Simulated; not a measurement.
## Response to strain in BeS

Start from BeS in the zinc blende structure (space group F-43m, No. 216).

```xyz
2
Lattice="0.0000 2.3982 2.3982 2.3982 0.0000 2.3982 2.3982 2.3982 0.0000" Properties=species:S:1:pos:R:3 pbc="T T T"
Be     0.0000     0.0000     0.0000
S      1.1991     1.1991     1.1991
```

Cartesian axes are those of the cell as printed.

Strains are applied to the cell along z, with the other cell strains held at zero, and any free atomic positions relax.

Method: DFT with LDA, PAW potentials and a 420 eV plane-wave cutoff, no SOC.

```tsv
variant	shortest interatomic distance	electron mass	gap character	band gap	smallest direct gap
base	2.077 Å	0.80 mₑ along k, 0.28 mₑ across (at X)	–	2.82 eV	5.49 eV
uniaxial strain ε_zz = −3.00 %	2.056 Å	0.78 mₑ along k, 0.28 mₑ across (at X)	indirect, Γ → M	2.48 eV	5.35 eV
uniaxial strain ε_zz = −2.50 %	2.060 Å	0.75 mₑ along k, 0.28 mₑ across (at X)	indirect, Γ → M	2.54 eV	5.38 eV
uniaxial strain ε_zz = −1.50 %	2.067 Å	0.77 mₑ along k, 0.28 mₑ across (at X)	indirect, Γ → M	2.65 eV	5.42 eV
uniaxial strain ε_zz = −0.50 %	2.073 Å	0.79 mₑ along k, 0.28 mₑ across (at X)	indirect, Γ → M	2.77 eV	5.47 eV
uniaxial strain ε_zz = +0.50 %	[?]	0.80 mₑ along k, 0.28 mₑ across (at X)	indirect, Γ → X	[?]	5.48 eV
uniaxial strain ε_zz = +1.00 %	2.084 Å	0.80 mₑ along k, 0.28 mₑ across (at X)	indirect, Γ → X	2.80 eV	5.46 eV
uniaxial strain ε_zz = +1.50 %	2.087 Å	0.79 mₑ along k, 0.28 mₑ across (at X)	indirect, Γ → X	2.79 eV	5.45 eV
uniaxial strain ε_zz = +2.50 %	2.094 Å	0.78 mₑ along k, 0.28 mₑ across (at X)	indirect, Γ → X	2.77 eV	5.42 eV
uniaxial strain ε_zz = +3.00 %	2.098 Å	0.79 mₑ along k, 0.29 mₑ across (at X)	indirect, Γ → X	2.76 eV	5.40 eV
```

**Question.** What belongs in the blanks?

**Answer.** 
- uniaxial strain ε_zz = +0.50 %, shortest interatomic distance: 2.080 Å
- uniaxial strain ε_zz = +0.50 %, band gap: 2.81 eV

Effective masses come from finite differences of ±0.01 Å⁻¹. Their numerical scatter is about as large as their changes with strain here, so the small ups and downs of the mass along k show no trend. Along k means along the line from Γ to the band edge. Whether these cells are dynamically stable was not tested. Labels under gap character are those of the standard path for the cell's own space group. The mass column keeps the cubic label X, which covers both M and X of the strained cells.
